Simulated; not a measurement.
Ag2O: energy against strain

Ag2O (cuprite, Pn-3m, 17.378 Å³/atom at rest) under an equal strain ε in the (111) plane with the normal axis free, as in a coherent film. PBEsol in a plane-wave DFT program (PAW, default set), 420 eV, 7×7×7 Γ-centred mesh, Fermi-Dirac smearing 0.05 eV; ions are relaxed within the symmetry of each cell.

Here s stands for strain and y for E less E0.

```
strain (%)  E less E0 (meV/atom)
----------  --------------------
-1.00                      -0.16
-0.50                      -0.04
0.00                        0.00
0.50                       -0.04
1.00                       -0.12
2.50                           ?
```

**Question.** Fit y against s with a parabola, and predict the withheld value at s = 2.50.

**Answer.** Least squares gives y = -0.003 + 0.0160·s - 0.1371·s². Residuals (row less fit): -0.004, 0.005, 0.003, -0.011, 0.004; standard error 0.010 (degrees of freedom: 2). Twice the quadratic coefficient over the volume, 2 × -0.1371 meV × 10⁴ × 0.1602 / 17.378 Å³, is twice the biaxial elastic modulus of this plane = -25 ± 1.9 GPa; a negative value means that the cell is unstable against this strain. At the withheld row, y = -0.003 + 0.0160 × 2.5 - 0.1371 × 2.5² = -0.820 meV/atom. The calculation gives -0.53 meV/atom, 0.290 meV/atom above the prediction (54.7 % of the range of y with the withheld row counted in). The row lies outside the fitted rows, so this is an extrapolation. From the scatter of the fitted rows alone, a prediction at this place has a standard error of 0.062 meV/atom, so the miss is 4.7 times that.

One order more, fitted to all 11 runs of the series, follows each within 0.02, so the miss is the next term of a smooth law. This level leaves no gap over 0.05 eV at strain -0.50, 0.00, 0.50, 1.00, 2.50, where the mesh may be coarse. The primitive cell can neither tilt nor turn polar against its symmetry, as such crystals can under strain. Rows are the converged runs of the series near zero and its far end; series whose fitted rows scatter by over a few per cent of the range, as at a crossing or softening among them, aren't shown in this form. Most that stay on the fit to the last digits aren't either.
